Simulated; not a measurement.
Base system: CdTe in the rock salt structure (space group Fm-3m, No. 225; a = 6.000 Å; relaxed with 0.1 eV smearing). Axes: x, y, z lie along the cube axes.

Calculations: PBEsol (PAW, without spin-orbit coupling).

Strains are applied to the cell and any free atomic positions relax; under biaxial strain the out-of-plane vector relaxes too.

One change was made to it. Results:

```json
[
 {"quantity": "pressure", "base": "0.0 GPa", "after": "6.3 GPa"},
 {"quantity": "energy relative to the base (free energy F)", "base": "0 meV/atom", "after": "+42 meV/atom"}
]
```

Which change produced these results?
(A) biaxial strain −0.18 %, plane normal [110], relaxed out of plane
(B) uniaxial strain ε_yy = +5.32 %
(C) isotropic strain −2.95 %

C, isotropic strain −2.95 %. For comparison, the energy relative to the base in the other runs: uniaxial strain ε_yy = +5.32 % gives +19 meV/atom; biaxial strain −0.18 %, plane normal [110], relaxed out of plane gives 0.0 meV/atom.

No phonon test of stability was made. The final runs are not spin-polarised. This is not the structure that CdTe has at room temperature and ambient pressure.
